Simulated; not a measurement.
Start of a relaxation of CaTiO3/SrVO3 cubic perovskite (001) superlattice Ca5Sr3Ti4V4O24 on CaTiO3, with like interfaces (CaTiO3 held in this type, which need not be the stable form; untilted and non-polar, as the cell's symmetry holds it, where a distortion can lie lower):

```yaml
crystal:
  lattice:
    - [3.88221, 0.00000, 0.00000]
    - [0.00000, 3.88221, 0.00000]
    - [0.00000, 0.00000, 30.93893]
  atoms:
    - { symbol: Ca, position: [0.00000, 0.00000, 0.00000] }
    - { symbol: O, position: [0.50000, 0.50000, 0.00000] }
    - { symbol: Ti, position: [0.50000, 0.50000, 0.06274] }
    - { symbol: O, position: [0.50000, 0.00000, 0.06274] }
    - { symbol: O, position: [0.00000, 0.50000, 0.06274] }
    - { symbol: Ca, position: [0.00000, 0.00000, 0.12548] }
    - { symbol: O, position: [0.50000, 0.50000, 0.12548] }
    - { symbol: Ti, position: [0.50000, 0.50000, 0.18822] }
    - { symbol: O, position: [0.50000, 0.00000, 0.18822] }
    - { symbol: O, position: [0.00000, 0.50000, 0.18822] }
    - { symbol: Ca, position: [0.00000, 0.00000, 0.25096] }
    - { symbol: O, position: [0.50000, 0.50000, 0.25096] }
    - { symbol: Ti, position: [0.50000, 0.50000, 0.31370] }
    - { symbol: O, position: [0.50000, 0.00000, 0.31370] }
    - { symbol: O, position: [0.00000, 0.50000, 0.31370] }
    - { symbol: Ca, position: [0.00000, 0.00000, 0.37644] }
    - { symbol: O, position: [0.50000, 0.50000, 0.37644] }
    - { symbol: Ti, position: [0.50000, 0.50000, 0.43918] }
    - { symbol: O, position: [0.50000, 0.00000, 0.43918] }
    - { symbol: O, position: [0.00000, 0.50000, 0.43918] }
    - { symbol: Ca, position: [0.00000, 0.00000, 0.50192] }
    - { symbol: O, position: [0.50000, 0.50000, 0.50192] }
    - { symbol: V, position: [0.50000, 0.50000, 0.56439] }
    - { symbol: O, position: [0.50000, 0.00000, 0.56439] }
    - { symbol: O, position: [0.00000, 0.50000, 0.56439] }
    - { symbol: Sr, position: [0.00000, 0.00000, 0.62658] }
    - { symbol: O, position: [0.50000, 0.50000, 0.62658] }
    - { symbol: V, position: [0.50000, 0.50000, 0.68877] }
    - { symbol: O, position: [0.50000, 0.00000, 0.68877] }
    - { symbol: O, position: [0.00000, 0.50000, 0.68877] }
    - { symbol: Sr, position: [0.00000, 0.00000, 0.75096] }
    - { symbol: O, position: [0.50000, 0.50000, 0.75096] }
    - { symbol: V, position: [0.50000, 0.50000, 0.81315] }
    - { symbol: O, position: [0.50000, 0.00000, 0.81315] }
    - { symbol: O, position: [0.00000, 0.50000, 0.81315] }
    - { symbol: Sr, position: [0.00000, 0.00000, 0.87534] }
    - { symbol: O, position: [0.50000, 0.50000, 0.87534] }
    - { symbol: V, position: [0.50000, 0.50000, 0.93753] }
    - { symbol: O, position: [0.50000, 0.00000, 0.93753] }
    - { symbol: O, position: [0.00000, 0.50000, 0.93753] }
```

All values below come from PBE (plane waves to 420 eV, PAW). Spin–orbit coupling is left out; the runs are not spin-polarised. Its k-point mesh 10×10×2, Fermi–Dirac width 0.05 eV.

Held fixed: cell quantities a, b, angles; free forces relaxed under 0.02 eV/Å.

### Question
What does it relax into, and how much energy is released?

### Answer
The energy falls by 0.053 eV, and the end has space group P4/mmm, which the start had and the run cannot lower.

```yaml
crystal:
  lattice:
    - [3.88221, 0.00000, 0.00000]
    - [0.00000, 3.88221, 0.00000]
    - [0.00000, 0.00000, 30.80440]
  atoms:
    - { symbol: Ca, position: [0.00000, 0.00000, 0.00005] }
    - { symbol: O, position: [0.50000, 0.50000, 0.99890] }
    - { symbol: Ti, position: [0.50000, 0.50000, 0.06186] }
    - { symbol: O, position: [0.50000, 0.00000, 0.06168] }
    - { symbol: O, position: [0.00000, 0.50000, 0.06168] }
    - { symbol: Ca, position: [0.00000, 0.00000, 0.12535] }
    - { symbol: O, position: [0.50000, 0.50000, 0.12492] }
    - { symbol: Ti, position: [0.50000, 0.50000, 0.18789] }
    - { symbol: O, position: [0.50000, 0.00000, 0.18790] }
    - { symbol: O, position: [0.00000, 0.50000, 0.18790] }
    - { symbol: Ca, position: [0.00000, 0.00000, 0.25096] }
    - { symbol: O, position: [0.50000, 0.50000, 0.25096] }
    - { symbol: Ti, position: [0.50000, 0.50000, 0.31403] }
    - { symbol: O, position: [0.50000, 0.00000, 0.31402] }
    - { symbol: O, position: [0.00000, 0.50000, 0.31402] }
    - { symbol: Ca, position: [0.00000, 0.00000, 0.37657] }
    - { symbol: O, position: [0.50000, 0.50000, 0.37700] }
    - { symbol: Ti, position: [0.50000, 0.50000, 0.44006] }
    - { symbol: O, position: [0.50000, 0.00000, 0.44023] }
    - { symbol: O, position: [0.00000, 0.50000, 0.44023] }
    - { symbol: Ca, position: [0.00000, 0.00000, 0.50187] }
    - { symbol: O, position: [0.50000, 0.50000, 0.50302] }
    - { symbol: V, position: [0.50000, 0.50000, 0.56417] }
    - { symbol: O, position: [0.50000, 0.00000, 0.56345] }
    - { symbol: O, position: [0.00000, 0.50000, 0.56345] }
    - { symbol: Sr, position: [0.00000, 0.00000, 0.62602] }
    - { symbol: O, position: [0.50000, 0.50000, 0.62627] }
    - { symbol: V, position: [0.50000, 0.50000, 0.68842] }
    - { symbol: O, position: [0.50000, 0.00000, 0.68842] }
    - { symbol: O, position: [0.00000, 0.50000, 0.68842] }
    - { symbol: Sr, position: [0.00000, 0.00000, 0.75096] }
    - { symbol: O, position: [0.50000, 0.50000, 0.75096] }
    - { symbol: V, position: [0.50000, 0.50000, 0.81350] }
    - { symbol: O, position: [0.50000, 0.00000, 0.81350] }
    - { symbol: O, position: [0.00000, 0.50000, 0.81350] }
    - { symbol: Sr, position: [0.00000, 0.00000, 0.87590] }
    - { symbol: O, position: [0.50000, 0.50000, 0.87565] }
    - { symbol: V, position: [0.50000, 0.50000, 0.93775] }
    - { symbol: O, position: [0.50000, 0.00000, 0.93847] }
    - { symbol: O, position: [0.00000, 0.50000, 0.93847] }
```
